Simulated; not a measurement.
Polytypes of CdSe

Each stacking of close-packed layers was relaxed in full (another structure type may lie lower); h and c name layers with hexagonal and cubic neighbours, and n counts the layers along c. The k-point meshes leave errors of the order of half a meV per atom in these differences.

Levels used, each named beside its values: PBE (plane waves to 420 eV, PAW); HSE06 (plane waves to 420 eV, PAW). Geometries and values that name no level are of the first. Scalar-relativistic, without spin–orbit coupling; PBE gaps are too small against experiment. HSE06 ran on meshes of its own (6×6×6, 6×6×3); its edges and gaps are taken over the mesh and over extra points off it, mostly where PBE has its edges.

| polytype (h, c layers) | hexagonality (%) | space group | a (Å) | c/(n a) | E − E(3C), PBE (meV/atom) | PBE gap (eV) | HSE06 gap (eV) |
|---|---|---|---|---|---|---|---|
| 3C (c) | 0 | F-43m | 4.381 | 0.8165 | 0.0 | 0.49 | 1.41 |
| 8H (hcccccch) | 25 | P3m1 | 4.382 | 0.8164 | +0.3 | – | – |
| 8H (hcchchhc) | 50 | P3m1 | 4.382 | 0.8164 | +0.6 | – | – |
| 4H (hchc) | 50 | P6_3mc | 4.382 | 0.8164 | +0.6 | 0.52 | – |
| 7H (hccchhh) | 57 | P3m1 | 4.382 | 0.8164 | +0.6 | – | – |
| 2H (hh) | 100 | P6_3mc | 4.383 | 0.8164 | +1.1 | 0.54 | 1.46 |
